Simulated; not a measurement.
Starting geometry of a relaxation of a model of amorphous Si16O24C16H40, as a machine-learned potential (CHGNet) left it. It is a model cell: composition and starting density were chosen by hand, and all elements were melted together.

```
C2H5O3Si2
1.0
   11.38288     0.00000     0.00000
    0.00000    11.38288     0.00000
    0.00000     0.00000    11.38288
Si O C H
16 24 16 40
Direct
  0.85599   0.61894   0.45417
  0.27252   0.39429   0.53490
  0.46731   0.82316   0.14997
  0.57884   0.20609   0.84483
  0.65713   0.90580   0.67600
  0.50179   0.62461   0.22275
  0.75416   0.35325   0.47924
  0.64491   0.86212   0.89576
  0.28258   0.48271   0.33104
  0.68448   0.17392   0.67142
  0.04967   0.16030   0.84843
  0.49212   0.76043   0.71843
  0.37264   0.65793   0.54767
  0.09362   0.40639   0.72778
  0.81936   0.40254   0.73382
  0.18758   0.00802   0.83147
  0.80642   0.35164   0.87268
  0.28577   0.53835   0.47800
  0.60348   0.78250   0.61922
  0.62814   0.55178   0.23199
  0.59432   0.71640   0.86590
  0.51441   0.76198   0.27849
  0.81546   0.27857   0.36801
  0.15573   0.45783   0.03234
  0.33495   0.88151   0.16562
  0.54316   0.91046   0.78176
  0.40441   0.53818   0.27419
  0.95577   0.44878   0.72522
  0.04757   0.17128   0.99358
  0.10952   0.28360   0.79948
  0.15129   0.89530   0.91724
  0.61450   0.34802   0.44232
  0.30440   0.76997   0.48466
  0.79671   0.48913   0.46892
  0.13938   0.38859   0.59151
  0.56096   0.24717   0.70376
  0.82511   0.65113   0.30291
  0.70093   0.12983   0.81091
  0.46916   0.68491   0.09101
  0.74167   0.85314   0.28088
  0.77849   0.87935   0.78849
  0.01635   0.62552   0.47561
  0.29571   0.22210   0.33694
  0.15728   0.49644   0.12775
  0.16352   0.53462   0.23666
  0.27228   0.08266   0.16859
  0.51694   0.33716   0.02961
  0.28478   0.33274   0.38786
  0.66289   0.03833   0.58121
  0.72884   0.36013   0.95863
  0.92723   0.26277   0.35158
  0.25743   0.19279   0.22384
  0.84692   0.77870   0.76752
  0.61128   0.32413   0.95426
  0.79647   0.28372   0.62120
  0.31305   0.98375   0.22439
  0.96754   0.18132   0.38453
  0.61982   0.47725   0.27537
  0.03394   0.94223   0.54158
  0.88209   0.23741   0.60904
  0.77320   0.92319   0.31906
  0.51865   0.29667   0.11691
  0.65823   0.84312   0.30252
  0.31017   0.04618   0.86086
  0.78265   0.70628   0.51276
  0.05885   0.69127   0.41919
  0.47937   0.64083   0.47606
  0.82662   0.96189   0.80233
  0.04028   0.64551   0.56699
  0.15895   0.88583   0.00143
  0.58060   0.04507   0.53052
  0.81870   0.69083   0.79288
  0.97446   0.32578   0.29577
  0.73529   0.02978   0.51709
  0.54690   0.90899   0.09265
  0.19318   0.94966   0.71314
  0.25271   0.07715   0.07498
  0.55141   0.68269   0.93369
  0.25976   0.83617   0.51470
  0.97369   0.16653   0.03629
  0.76783   0.38788   0.04257
  0.93104   0.78731   0.72191
  0.75685   0.60415   0.27061
  0.34020   0.15462   0.38934
  0.16313   0.50157   0.78509
  0.35878   0.37167   0.63106
  0.73693   0.50254   0.72203
  0.09376   0.59467   0.26640
  0.99457   0.97980   0.57912
  0.32146   0.97779   0.32012
  0.43150   0.36677   0.99738
  0.79964   0.73969   0.29300
  0.21287   0.26127   0.17343
  0.05235   0.53874   0.45414
  0.55804   0.35001   0.50696
  0.47917   0.12837   0.88107
```

Computed with PBE, scalar-relativistic without spin-orbit coupling (plane waves to 420 eV, PAW). Sampling: the zone centre alone; Fermi-Dirac width 0.02 eV; no spin polarisation. The cell is held.

Cut-offs for bonds: Si-Si 2.60 Å, Si-O 2.16 Å, Si-C 2.19 Å, Si-H 1.72 Å, O-O 1.58 Å, O-C 1.64 Å, O-H 1.22 Å, C-C 1.78 Å, C-H 1.32 Å, H-H 0.90 Å. Two cations that share two anions don't count as bonded, nor two that share one unless they lie closer than Si-Si 2.38 Å, Si-C 2.00 Å, C-C 1.63 Å.

Task: What does the relaxation do?

Result: The energy falls by 135 meV/atom in 67 steps, and the largest force component goes from 2.97 to 0.021 eV/Å. Self-consistency was reached. Stress components of up to 0.4 GPa stay. Mean coordination at one set of cut-offs (metal atoms count anions alone where O, N, F or Cl are present): Si 3.75 to 3.81, O 2.12 to 2.04, C 3.19 to 3.25, H 1.00 to 1.00. A later run seeded with moments lost them.

Task: How do the atoms move (Å, apart from the cell's own change and a common shift)?

Result: 
| atom | dx | dy | dz |
|---|---|---|---|
| H68 | -0.10 | -0.50 | -3.51 |
| H59 | -1.36 | 2.29 | -1.00 |
| O24 | -1.74 | -0.53 | 2.13 |
| H91 | 1.67 | 0.03 | 2.05 |
| H61 | -1.79 | -1.11 | 1.44 |
| C47 | 1.73 | -0.01 | 1.68 |
| H72 | 1.21 | 1.98 | -0.63 |
| C41 | 0.44 | 0.25 | -2.28 |
| H62 | 1.69 | -0.50 | 1.23 |
| H71 | -0.61 | 0.17 | 1.94 |
| C53 | 0.83 | 1.17 | -1.41 |
| H82 | 0.82 | 1.08 | -1.43 |
| H89 | 0.12 | 1.61 | 1.09 |
| H57 | -1.57 | -0.96 | -0.62 |
| H96 | 1.01 | 0.03 | 1.64 |
| O26 | 1.80 | -0.59 | 0.25 |
| H80 | -0.74 | -0.60 | -1.57 |
| H74 | -1.39 | 0.67 | 0.65 |
| C54 | 1.19 | -0.04 | 1.14 |
| H58 | 1.17 | -0.90 | -0.54 |
| Si4 | 0.83 | 0.02 | 1.30 |
| O36 | 0.36 | 0.14 | 1.46 |
| O29 | -0.61 | -0.82 | -1.06 |
| Si8 | 0.34 | -1.39 | -0.17 |
| O40 | -1.00 | -0.18 | 1.01 |
| C44 | -0.84 | -0.24 | 1.08 |
| H73 | -0.90 | -0.98 | 0.40 |
| C51 | -0.85 | -1.02 | 0.38 |
| H88 | 0.91 | 0.38 | -0.96 |
| O23 | -0.79 | -0.71 | 0.77 |
| O20 | -0.09 | 0.69 | -1.00 |
| H81 | 0.90 | 0.77 | 0.26 |
| H93 | 1.07 | 0.20 | -0.41 |
| H83 | -0.96 | -0.04 | -0.65 |
| C49 | -0.51 | 0.29 | 0.98 |
| H92 | -0.87 | -0.36 | 0.64 |
| H65 | -0.42 | -0.89 | 0.58 |
| H95 | 0.00 | 0.16 | 1.11 |
| C50 | 0.87 | 0.30 | 0.62 |
| H75 | -0.72 | 0.05 | -0.78 |
| O32 | -0.15 | 0.25 | 1.01 |
| H66 | -0.88 | 0.38 | 0.30 |
| H78 | -0.76 | -0.18 | -0.64 |
| O25 | -0.69 | 0.00 | -0.69 |
| O38 | 0.56 | -0.02 | 0.78 |
| Si10 | 0.08 | 0.09 | 0.93 |
| O37 | -0.79 | -0.28 | 0.43 |
| Si3 | -0.66 | 0.10 | -0.65 |
| O31 | 0.58 | -0.28 | -0.66 |
| O21 | -0.64 | -0.24 | -0.58 |
| O22 | -0.51 | 0.30 | -0.67 |
| Si11 | 0.31 | -0.37 | -0.71 |
| Si16 | 0.47 | -0.23 | -0.63 |
| H76 | 0.41 | -0.04 | -0.71 |
| H64 | 0.41 | -0.03 | -0.70 |
| H63 | -0.80 | -0.07 | 0.13 |
| O39 | -0.56 | 0.08 | -0.57 |
| H90 | -0.56 | -0.24 | -0.52 |
| H70 | 0.45 | -0.01 | -0.65 |
| H84 | -0.76 | 0.00 | -0.17 |
| O17 | 0.59 | 0.19 | 0.39 |
| Si6 | -0.19 | 0.28 | -0.62 |
| H77 | 0.47 | 0.23 | -0.37 |
| Si12 | -0.50 | 0.24 | -0.31 |
| O34 | 0.23 | -0.59 | 0.02 |
| H94 | -0.23 | 0.46 | -0.38 |
| H87 | 0.46 | 0.13 | 0.40 |
| Si7 | -0.17 | -0.27 | 0.53 |
| C56 | -0.38 | -0.02 | -0.48 |
| Si1 | -0.42 | -0.42 | 0.12 |
| C55 | -0.03 | -0.02 | 0.60 |
| H67 | 0.22 | 0.20 | -0.51 |
| O19 | -0.34 | 0.45 | -0.05 |
| C52 | 0.42 | 0.13 | -0.31 |
| H60 | -0.11 | -0.12 | 0.51 |
| Si15 | 0.36 | 0.04 | 0.38 |
| Si13 | 0.26 | 0.09 | -0.41 |
| C42 | -0.49 | 0.08 | 0.00 |
| H85 | 0.32 | -0.29 | 0.21 |
| H69 | -0.41 | -0.21 | 0.00 |
| H86 | 0.33 | 0.09 | -0.28 |
| C46 | 0.19 | 0.11 | -0.34 |
| O27 | 0.13 | 0.14 | -0.35 |
| O30 | 0.27 | -0.24 | -0.13 |
| O18 | 0.33 | 0.04 | -0.19 |
| O35 | 0.37 | 0.07 | 0.04 |
| Si14 | 0.32 | -0.15 | 0.03 |
| O28 | 0.33 | -0.13 | 0.00 |
| O33 | 0.12 | 0.08 | -0.32 |
| Si9 | 0.23 | 0.06 | -0.24 |
| Si2 | 0.24 | 0.02 | -0.21 |
| C43 | -0.10 | 0.08 | -0.25 |
| C48 | 0.13 | 0.11 | -0.22 |
| Si5 | 0.22 | 0.06 | -0.08 |
| H79 | 0.09 | -0.21 | 0.00 |
| C45 | 0.13 | 0.12 | -0.07 |
